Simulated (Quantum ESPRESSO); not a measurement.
Quantum ESPRESSO run on Cs2WBr6 (Fm-3m, 9 atoms in the cell): self-consistent single point.

Level of theory: PBEsol, PseudoDojo standard norm-conserving (PBESOL) pseudopotentials (plane waves; Quantum ESPRESSO).

```
CELL_PARAMETERS angstrom
      0.00000     5.36650     5.36650
      5.36650     0.00000     5.36650
      5.36650     5.36650     0.00000
ATOMIC_POSITIONS crystal
  W  0.00000 0.00000 0.00000
  Br 0.76322 0.23678 0.23678
  Br 0.23678 0.76322 0.23678
  Br 0.23678 0.76322 0.76322
  Br 0.76322 0.23678 0.76322
  Br 0.23678 0.23678 0.76322
  Br 0.76322 0.76322 0.23678
  Cs 0.25000 0.25000 0.25000
  Cs 0.75000 0.75000 0.75000
```

Reference input (self-consistent single point, DFT, PBEsol, plane waves, PseudoDojo standard norm-conserving (PBESOL) pseudopotentials): ecutwfc = 75 Ry; occupations = smearing; smearing = methfessel-paxton; degauss = 0.0036749 Ry; potentials = {W: W.upf, Br: Br.upf, Cs: Cs.upf}; K_POINTS = automatic 3 3 3 0 0 0; conv_thr = 1e-10 Ry. This run's input differs from it in these lines:

```diff
@@ -15,3 +15,3 @@
   smearing = 'methfessel-paxton'
-  degauss = 0.0036749
+  degauss = 0.02205
 /
```

Output (repeated stretches shortened):

```
     Self-consistent Calculation

     iteration #  1     ecut=    75.00 Ry     beta= 0.70

     Threshold (ethr) on eigenvalues was too large:
     Diagonalizing with lowered threshold

     total energy              =    -434.34521856 Ry
     estimated scf accuracy    <       0.19108241 Ry

     iteration #  2     ecut=    75.00 Ry     beta= 0.70

     total energy              =    -434.21389989 Ry
     estimated scf accuracy    <       1.34962091 Ry

     iteration #  3     ecut=    75.00 Ry     beta= 0.70

     total energy              =    -434.44015968 Ry
     estimated scf accuracy    <       0.03962442 Ry

   [... 7 blocks of this kind left out ...]

     iteration # 11     ecut=    75.00 Ry     beta= 0.70

     total energy              =    -434.44409314 Ry
     estimated scf accuracy    <          4.1E-10 Ry

     iteration # 12     ecut=    75.00 Ry     beta= 0.70
     End of self-consistent calculation

     the Fermi energy is     5.1630 ev

!    total energy              =    -434.44409314 Ry
     estimated scf accuracy    <          3.1E-11 Ry
     smearing contrib. (-TS)   =      -0.00875079 Ry
     internal energy E=F+TS    =    -434.43534236 Ry

     convergence has been achieved in  12 iterations

     Forces acting on atoms (cartesian axes, Ry/au):

     atom    1 type  1   force =     0.00000000    0.00000000    0.00000000
     atom    2 type  2   force =    -0.00930108    0.00000000    0.00000000
     atom    3 type  2   force =     0.00000000   -0.00930108   -0.00000000
     atom    4 type  2   force =     0.00930108    0.00000000   -0.00000000
     atom    5 type  2   force =     0.00000000    0.00930108    0.00000000
   [... lines left out ...]

     Total force =     0.022783     Total SCF correction =     0.000014

          total   stress  (Ry/bohr**3)                   (kbar)     P=      -11.12
  -0.00007562   0.00000000   0.00000000          -11.12        0.00        0.00
   0.00000000  -0.00007562   0.00000000            0.00      -11.12        0.00
   0.00000000   0.00000000  -0.00007562            0.00        0.00      -11.12

   JOB DONE.
```

The run converged in 12 iterations. Against the reference run the free energy goes down by 5.0 meV/atom, the pressure goes from -1.22 to -1.11 GPa and the largest force goes from 0.253 to 0.239 eV/Å. The full log also holds: “c_bands:  1 eigenvalues not converged”.

The starting cell comes from a database of published, mostly measured structures (it also holds non-ambient and calculated ones), without a prior relaxation at this level. Spin-orbit coupling is off. Spin polarisation is off, although W(IV) is a 5d² ion with unpaired electrons: the run describes a non-magnetic state with partly filled W d bands, not the expected local-moment ground state, and the response to smearing belongs to that state.

Cost on one core of a shared machine: roughly 3 min.
